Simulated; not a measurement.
A structure of LaB6 (0 0 1) on Si0.5Ge0.5, ordered in pairs of (001) planes (0 0 1) (film strained to the substrate, started from cuts of the bulks and a machine-learned relaxation) off equilibrium:

```xyz
27
Lattice="3.9578 0.0000 -0.0380 0.0000 3.9633 -0.0690 -1.5749 -1.4544 26.1154" Properties=species:S:1:pos:R:3 pbc="T T T"
Ge     0.0433    -0.2501     3.5348
Ge     2.0291    -0.1423     5.0069
Ge     0.1502    -0.0306     9.1755
Ge     2.1668     0.1250    10.6597
Si     2.0821     1.6276     0.7977
Si     0.1110     1.7003     2.0802
Si     2.0298     1.8683     6.3886
Si     0.0685     1.9199     7.7253
Si     2.3108     2.1413    12.0353
Si     0.3542     2.2756    13.3098
La     2.5631     1.1040    15.7436
B      0.5777    -0.9186    15.0529
B      0.6323    -0.7997    16.6735
La    -1.2991     1.2609    20.1176
B      0.6525     2.0092    17.9482
B      0.6519     0.4133    17.9625
B      1.8337    -0.7733    17.9733
B     -0.5290    -0.7720    18.0068
B      0.6701    -0.7411    19.2960
B      0.6877    -0.6998    20.9727
La    -1.2907     1.3938    24.4562
B      0.6966     2.1088    22.2365
B      0.6969     0.5124    22.2523
B      1.8781    -0.6688    22.2708
B     -0.4843    -0.6694    22.2865
B      0.7056    -0.6431    23.5950
B      0.6970    -0.5514    25.2180
```

Method: PBE (plane waves to 420 eV, PAW). No spin–orbit coupling; the runs are not spin-polarised. Its k-point mesh 8×8×1, Fermi–Dirac width 0.05 eV.

Q: What forces act on the atoms (eV/Å, in the order given), and what is the pressure?

A: 
| atom | Fx | Fy | Fz |
|---|---|---|---|
| Ge1 | 0.135 | 0.000 | 0.180 |
| Ge2 | 0.036 | -0.040 | -0.008 |
| Ge3 | 0.011 | 0.104 | 0.074 |
| Ge4 | 0.115 | -0.047 | -0.292 |
| Si5 | 0.336 | -0.281 | -0.200 |
| Si6 | -0.232 | 0.322 | 0.399 |
| Si7 | 0.084 | 0.059 | -0.211 |
| Si8 | 0.133 | -0.039 | 0.219 |
| Si9 | -0.295 | -0.316 | -0.354 |
| Si10 | 0.352 | 0.232 | 0.247 |
| La11 | 0.024 | 0.040 | 0.464 |
| B12 | -0.059 | 0.194 | 0.537 |
| B13 | -0.213 | -0.126 | 0.682 |
| La14 | -0.003 | 0.009 | 0.009 |
| B15 | -0.032 | -0.559 | -0.028 |
| B16 | -0.062 | 0.463 | -0.090 |
| B17 | 0.774 | 0.003 | 0.180 |
| B18 | -0.771 | 0.013 | 0.177 |
| B19 | -0.016 | -0.080 | -0.929 |
| B20 | 0.010 | 0.076 | 0.923 |
| La21 | -0.002 | 0.029 | -0.450 |
| B22 | -0.044 | -0.499 | 0.076 |
| B23 | -0.023 | 0.575 | 0.031 |
| B24 | 0.801 | -0.016 | -0.188 |
| B25 | -0.801 | -0.029 | -0.168 |
| B26 | -0.180 | 0.057 | -0.634 |
| B27 | -0.077 | -0.143 | -0.645 |

Pressure: 4.49 GPa.
